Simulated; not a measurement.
A structure of TiSe2 on TiSe2 (TiSe2 octahedral (1T); facing Se atop Se, which symmetry holds and which is mostly a maximum against sliding) off equilibrium:

```
CELL_PARAMETERS angstrom
      3.48297     0.00000     0.00000
     -1.74149     3.01634     0.00000
      0.00000     0.00000    27.30000
ATOMIC_POSITIONS crystal
  Se 0.66667 0.33333 0.32967
  Ti 0.00000 0.00000 0.38645
  Se 0.33333 0.66667 0.44322
  Se 0.33333 0.66667 0.55678
  Ti 0.00000 0.00000 0.61355
  Se 0.66667 0.33333 0.67033
```

All values below come from PBE (plane waves to 420 eV, PAW). Scalar-relativistic, without spin–orbit coupling; the runs are not spin-polarised. Its k-point mesh 15×15×1, Fermi–Dirac width 0.05 eV. A dipole correction is on.

Question: What forces act on the atoms (eV/Å, in the order given)?

Answer: 
```tsv
atom	Fx	Fy	Fz
Se1	0.000	0.000	-0.318
Ti2	0.000	0.000	0.139
Se3	0.000	0.000	-0.296
Se4	0.000	0.000	0.296
Ti5	0.000	0.000	-0.139
Se6	0.000	0.000	0.318
```
